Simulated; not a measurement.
A calculation on TiO2 (P2₁/c, No. 14, 12 atoms in the cell; start mp-430; high-pressure phase) returned cohesive energy 8.10 eV/atom, band gap 2.19 eV.

Task: Which level of theory produced these numbers?
(A) r²SCAN+rVV10
(B) PBEsol
(C) LDA
(D) r²SCAN

Result: C, LDA

The others give: r²SCAN 6.74 eV/atom, 2.70 eV; PBEsol 7.32 eV/atom, 2.25 eV; r²SCAN+rVV10 6.89 eV/atom, 2.66 eV.

Unless a cell is named, each level is at its own relaxed cell (LDA 9.26, PBEsol 9.54, r²SCAN 9.68, r²SCAN+rVV10 9.59 Å³/atom).

Density-functional gaps are differences of (generalised) Kohn–Sham levels.

Caveats: the relaxation could not lower the start's symmetry, so the cell can be a saddle point above a distorted one (r²SCAN, PBEsol, r²SCAN+rVV10, LDA). The program's density-functional and Hartree–Fock values are scalar-relativistic unless marked +SOC, with PAW data made under PBE.

A start named mp-… is a Materials Project structure, which need not be a measured phase.
